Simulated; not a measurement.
End structure of the (115) surface of silicon, 2 pairs of surface atoms bonded, Ge on all surface atoms, Cl on every dangling bond (bottom of the slab: built like the top, H on every dangling bond, free):

```xyz
60
Lattice="7.7357 0.0000 0.0000 1.9339 10.0490 0.0000 0.0000 0.0000 32.0000" Properties=species:S:1:pos:R:3 pbc="T T T"
Si     0.7176     0.0387     9.6116
Si     3.1353     0.0113     9.6012
Si     3.8042     2.1823    10.2633
Si     7.8085     2.2186    10.2798
Si     2.6487     6.3746    10.6665
Si     5.0715     6.3543    10.6477
Si     5.6893     8.5443    11.3064
Si     2.0397     8.5654    11.3138
Si     1.9504     2.6934    11.6222
Si     5.7957     2.5382    11.5085
Si     5.7554     4.7970    12.3065
Si     1.9786     4.8994    12.3960
Si     3.8711     8.9733    12.7411
Si     7.7288     8.8979    12.5196
Si     5.8013     1.0841    13.3805
Si     1.9350     1.1662    13.4367
Si     3.8975     5.1941    13.7216
Si     7.7084     5.2263    13.6278
Si     7.7285     7.4540    14.4260
Si     3.8738     7.4315    14.5088
Si     3.8679     1.4887    14.7288
Si     7.7357     1.4887    14.7288
Si     7.7357     3.7219    15.5183
Si     3.8679     3.7219    15.5183
Si     5.8018     7.8159    15.7815
Si     1.9339     7.8159    15.7815
Si     0.0000     0.0000    16.5710
Si     3.8679     0.0000    16.5710
Si     5.8076     4.0974    16.8589
Si     1.9282     4.1035    16.8093
Si     1.9024     6.3447    17.6030
Si     5.8277     6.3243    17.6608
Si     5.8009     0.4182    17.9000
Si     1.9352     0.3351    17.8653
Si     1.9226     2.5579    18.5864
Si     5.8075     2.6422    18.7418
Si     7.7525     6.7917    18.9827
Si     3.8469     6.7054    18.8966
Si     3.8667     8.8797    19.6915
Si     7.7379     9.0194    19.7651
Si     7.8035     3.0051    19.9722
Si     3.7960     2.9917    19.9510
Ge     3.2041     5.1930    20.6594
Ge     8.4060     5.2103    20.6876
Ge     1.9762     9.3939    21.0772
Ge     5.7636     9.3802    21.0868
Ge     3.1963     1.5848    21.8102
Ge     0.6803     1.5895    21.8268
H      2.1105     9.7038     8.2631
H      5.5925     9.6726     8.2470
H      3.8020     3.1079     9.0761
H      7.8095     3.1468     9.0951
H      2.1079     5.9913     9.3175
H      5.5722     6.0140     9.2717
Cl     3.9986     5.3910    22.6644
Cl     7.6879     5.3491    22.7272
Cl     1.9374     8.1579    22.8636
Cl     5.8370     8.2451    22.9327
Cl     3.9751     1.9876    23.7840
Cl     7.6584     1.9501    23.8169
```

Model: 60-atom slab, 15.9 Å thick at the start with caps and adatoms, 4x3x1 mesh, Fermi-Dirac 0.025 eV, dipole correction, 8 atoms held, the rest relaxed; no symmetry held; no spin, no spin-orbit, no U. In PBE it lies 0.96 eV a 1x1 cell over the lowest computed structure of the same composition (2 pairs of surface atoms bonded, Ge on all atoms bonded under the surface atoms, Cl on every dangling bond).

Estimate the gap of the slab on its k-mesh that the program with PBE returns for this input.

1.13 eV

Predict the highest filled level below the top vacuum level from PBE.

6.52 eV
